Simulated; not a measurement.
A 127-atom cell of B vacancy in bulk hexagonal BN (AA'), charge −3, off equilibrium (a step of a relaxation). Calculation: PBE-D3(BJ), PAW (plane waves to 420 eV). 2×2×2 Γ-centred k-points, no spin polarisation. The relaxation began from host sites, with small random moves.

```
127
Lattice="10.026 0.000 0.000 -5.013 8.683 0.000 0.000 0.000 13.242" Properties=species:S:1:pos:R:3 pbc="T T T"
B      1.260     0.736     4.824
N      0.030     1.432     4.851
N      1.314     0.705     1.749
B     -0.017     1.467     8.277
B      1.279     0.693    11.674
N      0.037     1.431    11.646
N      1.236     0.744     8.277
B     -1.252     3.632     1.739
B      0.018     2.892     4.808
N     -1.242     3.611     4.861
N      0.011     2.924     1.685
B     -1.263     3.642     8.277
B      0.017     2.868    11.720
N     -1.249     3.602    11.628
N     -0.014     2.916     8.280
B     -2.499     5.799     1.691
B     -1.240     5.056     4.864
N     -2.499     5.781     4.887
N     -1.226     5.082     1.699
B     -2.520     5.805     8.284
B     -1.243     5.050    11.631
N     -2.498     5.774    11.615
N     -1.269     5.081     8.282
B     -3.778     7.992     1.743
B     -2.497     7.229     4.859
N     -3.748     7.947     4.870
N     -2.518     7.224     1.695
B     -3.777     7.981     8.270
B     -2.500     7.216    11.641
N     -3.752     7.939    11.635
N     -2.516     7.255     8.281
B      2.512     1.418     1.730
B      3.768     0.713     4.864
N      2.516     1.437     4.867
N      3.750     0.732     1.691
B      2.491     1.465     8.273
B      3.768     0.713    11.642
N      2.517     1.429    11.636
N      3.743     0.745     8.278
B      1.253     3.612     1.620
B      2.514     2.889     4.848
N      1.263     3.614     4.864
N      2.500     2.926     1.659
B      1.236     3.642     8.277
B      2.513     2.879    11.654
N      1.268     3.604    11.629
N      2.493     2.918     8.281
B     -0.007     5.793     1.697
B      1.265     5.056     4.867
N      0.011     5.785     4.887
N      1.270     5.101     1.682
B     -0.015     5.812     8.285
B      1.262     5.051    11.637
N      0.008     5.772    11.624
N      1.238     5.082     8.280
B     -1.247     7.961     1.690
B      0.009     7.225     4.876
N     -1.240     7.953     4.885
N      0.004     7.244     1.687
B     -1.272     7.978     8.279
B      0.012     7.221    11.634
N     -1.240     7.943    11.619
N     -0.013     7.252     8.284
B      5.021     1.446     1.689
B      6.274     0.716     4.864
N      5.025     1.444     4.889
N      6.264     0.745     1.714
B      5.001     1.463     8.285
B      6.278     0.713    11.632
N      5.021     1.429    11.612
N      6.250     0.742     8.283
B      3.752     3.624     1.661
B      5.019     2.886     4.875
N      3.770     3.608     4.893
N      5.012     2.905     1.680
B      3.742     3.632     8.284
B      5.022     2.882    11.616
N      3.770     3.598    11.610
N      4.998     2.914     8.283
B      2.502     5.791     1.690
B      3.770     5.063     4.883
N      2.519     5.777     4.891
N      3.760     5.072     1.670
B      2.496     5.809     8.274
B      3.769     5.053    11.625
N      2.519     5.773    11.615
N      3.747     5.087     8.278
B      1.257     7.961     1.724
B      2.520     7.234     4.858
N      1.267     7.953     4.889
N      2.511     7.250     1.712
B      1.238     7.984     8.281
B      2.510     7.218    11.644
N      1.266     7.942    11.626
N      2.495     7.252     8.281
B      7.519     1.473     1.750
B      8.782     0.727     4.800
N      7.531     1.439     4.860
N      8.729     0.702     1.790
B      7.504     1.470     8.285
B      8.791     0.698    11.726
N      7.527     1.431    11.633
N      8.756     0.741     8.284
B      6.271     3.626     1.684
B      7.533     2.886     4.843
N      6.277     3.611     4.887
N      7.512     2.873     1.714
B      6.252     3.636     8.275
B      7.532     2.876    11.638
N      6.274     3.606    11.603
N      7.502     2.911     8.279
B      5.019     5.806     1.697
B      6.274     5.061     4.877
N      5.020     5.778     4.893
N      6.272     5.068     1.679
B      4.994     5.809     8.272
B      6.275     5.043    11.620
N      5.026     5.774    11.609
N      6.255     5.087     8.279
B      3.777     7.991     1.744
B      5.027     7.234     4.855
N      3.767     7.948     4.869
N      5.006     7.226     1.727
B      3.748     7.983     8.276
B      5.020     7.222    11.648
N      3.771     7.943    11.640
N      5.000     7.256     8.276
```

**Question.** Which atoms (counted from 1) feel the largest forces, and how much energy is released by the end of this relaxation?

**Answer.** 
```csv
atom,Fx,Fy,Fz,size (eV/Å)
B96,2.41,-3.11,-0.11,3.94
B8,2.80,-2.08,-0.67,3.55
N107,-0.75,3.09,0.15,3.18
B32,-2.60,0.62,-0.44,2.71
B40,-2.54,-0.18,0.78,2.67
N35,2.55,-0.63,0.05,2.63
```
Relaxation lowers the energy by 2.71 eV.
